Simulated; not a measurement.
## BaAu2: Au → Ir

Consider BaAu2 (space group P6/mmm, No. 191; a = 4.842 Å, c = 4.192 Å).

One thing is altered: full substitution Au → Ir, then cell and atoms are relaxed.

All numbers come from DFT with r2SCAN, PAW potentials and a 500 eV plane-wave cutoff, spin-orbit coupling left out. Settings: 13×13×9 k-points, 0.05 eV Fermi–Dirac smearing, for the changed cell.

The volume per atom decreases by 2.53 Å³ to 25.84 Å³ and the density rises by 0.81 g/cm³ to 11.18 g/cm³. The lattice parameter a shrinks by 0.609 Å to 4.233 Å and the c/a ratio increases by 0.3146, from 0.866 to 1.180. The space group stays P6/mmm (No. 191) and the shortest interatomic distance falls by 0.352 Å to 2.444 Å. The band gap is still zero.

Cost of the final run on the relaxed changed cell, without the relaxation itself: about 5 core-minutes (a rough figure).

No phonon test of stability was made. As relaxed here, BaIr2 is a hypothetical phase, not in the database extracts checked. All final runs are without spin polarisation. The cell of BaIr2 changed shape markedly on relaxing (see c/a), while its space group and fractional atomic positions stayed those of the parent. BaIr2 has a high density of states at the Fermi level and may be magnetic at this level.
